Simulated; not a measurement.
**Response to strain in Pb**

Base system: Pb in the fcc (Cu type) structure (space group Fm-3m, No. 225; a = 4.934 Å; relaxed with 0.1 eV smearing). Axes: x, y, z lie along the cube axes.

Strains are applied to the cell and any free atomic positions relax; under biaxial strain the out-of-plane vector relaxes too.

Calculations: PBEsol, PAW, 420 eV (no spin-orbit coupling).

Notes on the quantities. in-plane stress: mean in-plane stress (compression positive); energy relative to the base: free energy F.

| case | out-of-plane strain | in-plane stress | energy relative to the base |
|---|---|---|---|
| base | – | – | 0 meV/atom |
| biaxial strain −2.50 %, plane normal [111], relaxed out of plane | +2.34 % | +2.3 GPa | +10 meV/atom |
| biaxial strain −2.08 %, plane normal [111], relaxed out of plane | +1.92 % | +1.8 GPa | +6.9 meV/atom |
| biaxial strain −1.67 %, plane normal [111], relaxed out of plane | +1.53 % | +1.4 GPa | +4.3 meV/atom |
| biaxial strain −0.83 %, plane normal [111], relaxed out of plane | +0.75 % | +0.7 GPa | +1.0 meV/atom |
| biaxial strain −0.42 %, plane normal [111], relaxed out of plane | +0.37 % | +0.3 GPa | +0.3 meV/atom |
| biaxial strain +0.42 %, plane normal [111], relaxed out of plane | -0.39 % | -0.3 GPa | +0.3 meV/atom |
| biaxial strain +0.83 %, plane normal [111], relaxed out of plane | -0.76 % | -0.6 GPa | +1.0 meV/atom |
| biaxial strain +1.25 %, plane normal [111], relaxed out of plane | [?] | [?] | [?] |
| biaxial strain +2.08 %, plane normal [111], relaxed out of plane | -1.96 % | -1.3 GPa | +5.6 meV/atom |

Fill in the withheld entries from the trend.


- biaxial strain +1.25 %, plane normal [111], relaxed out of plane, out-of-plane strain: -1.15 %
- biaxial strain +1.25 %, plane normal [111], relaxed out of plane, in-plane stress: -0.9 GPa
- biaxial strain +1.25 %, plane normal [111], relaxed out of plane, energy relative to the base: +2.1 meV/atom

No phonon test of stability was made.
